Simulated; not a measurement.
YN under load (space group I4/mmm), r2SCAN with spin-orbit coupling, rigid bands. Condition of this run: biaxial stress xx = yy = -2 GPa (compression positive) (the target of the relaxation). Band gap 0.55 eV, N_c = 8.11e18 cm⁻³ and N_v = 1.66e19 cm⁻³ at 300 K, conductivity masses along z (a = (0.00, 2.46, 2.44) Å; b = (2.46, 0.00, 2.44) Å; c = (2.46, 2.46, 0.00) Å) of 0.321 mₑ (electrons) and 0.342 mₑ (holes). Take k_BT = 0.02585 eV.

Task: What thermal injection velocity √(2k_BT/πm) limits a ballistic channel along the direction named?

Result: 9.50e6 cm/s for electrons and 9.20e6 cm/s for holes, a ratio of √(m_h/m_e) = 1.03, for dilute carriers.

Task: A film of it is 8 nm thick, with its normal along the direction named. Estimate the confinement energies in an infinite well.

Result: ħ²π²/(2m t²) = 0.376 eV·nm²/(m/mₑ × t²) gives 18.3 meV for electrons and 17.2 meV for holes, so the gap would widen to about 0.59 eV. Finite barriers and nonparabolic bands lower this, and with several valleys or bands the heaviest mass along the normal sets the lowest level, not this average.

Task: Find the intrinsic carrier density and the intrinsic Fermi level.

Result: n_i = √(N_c N_v) exp(−E_g/2k_BT) = 1.16e19 × exp(−10.64) = 2.8e14 cm⁻³. The level lies (k_BT/2) ln(N_v/N_c) = 9 meV from mid-gap (positive towards the conduction band). Each 0.1 eV added to the gap lowers n_i by a factor of 6.9.

Rigid bands with the computed gap; masses take one relaxation time for all states.
